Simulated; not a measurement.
The parent structure is InAs in the zinc blende structure (space group F-43m, No. 216; a = 6.187 Å). Axes: x, y, z lie along the cube axes.

The values are results of PBE (plane waves to 420 eV, PAW, without spin-orbit coupling), earlier PAW set, not measurements.

Before the change:

- Shortest interatomic distance = 2.679 Å

The change: uniaxial stress, 5 GPa compression along x, with the cell and atoms free to relax against it.

### Question
Estimate the effect on the shortest interatomic distance.

### Answer
The shortest interatomic distance goes up by 0.186 Å (2.679 Å → 2.865 Å).

### Question
What happens to the energy relative to the base?

### Answer
The energy increases by 0.293 eV/atom.

A case with no gap was solved on a k-mesh chosen for an insulator, which is coarse for it. Load acts through the strain it causes; cell and atoms are relaxed under it. Stability under load was not tested beyond the relaxation. The final runs are not spin-polarised. Under uniaxial stress, 5 GPa compression along x the cell changed shape so far that it is another structure.

The program is a code for electronic structure.
